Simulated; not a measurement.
```xyz
3
Lattice="0.0000 3.4539 3.4712 3.4539 0.0000 3.4712 3.4539 3.4539 0.0000" Properties=species:S:1:pos:R:3 pbc="T T T"
Sr     0.0000     0.0000     0.0000
Cl     1.7270     1.7270     1.7356
Cl     5.1809     5.1809     5.2068
```

No spin polarisation.

Level of theory: PBEsol, without spin-orbit coupling. Γ-centred 8×8×8 mesh, Fermi–Dirac width 0.05 eV.

Q: Predict the stress (xx, yy, zz, yz, xz, xy; compression positive).

A: (-0.10, -0.10, -0.36, 0.00, 0.00, 0.00) GPa.

Q: What is the computed gap character?

A: Indirect, X → Γ.

Q: What is the computed space group?

A: I4/mmm (No. 139).

The cells carry an imposed strain or load. No phonon test of stability was made. The cell was made from SrCl2 in the fluorite structure (space group Fm-3m, No. 225) by this change: uniaxial strain ε_zz = +0.50 %.
